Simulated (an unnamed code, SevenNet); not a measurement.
**Lattice parameter c of HgTe (P3₂21, No. 154, 6 atoms in the cell; start mp-1071269; a measured phase of this formula has another space group) at several levels of theory**

No measured value is used here.

| level (code) | value (Å) |
|---|---|
| SevenNet-l3i5 | 10.457 |
| LDA (unnamed code) | 10.056 |
| PBE (unnamed code) | [?] |
| PBEsol (unnamed code) | 10.152 |
| PBE-D3(BJ) (unnamed code) | 10.254 |

Task: Complete the blanks.

Result: 
- PBE (unnamed code), value (Å): 10.403

Density-functional levels without +SOC have no spin–orbit coupling. SevenNet-l3i5, LDA, PBE, PBEsol, PBE-D3(BJ): the relaxation could not lower the start's symmetry, so the cell can be a saddle point above a distorted one. The unnamed code's density-functional and Hartree–Fock values are scalar-relativistic unless marked +SOC, with PAW data made under PBE.

Machine-learned potentials (SevenNet-l3i5) are trained on DFT data: a solid inside that data is no test of them.

A start named mp-… is a Materials Project structure, which need not be a measured phase.
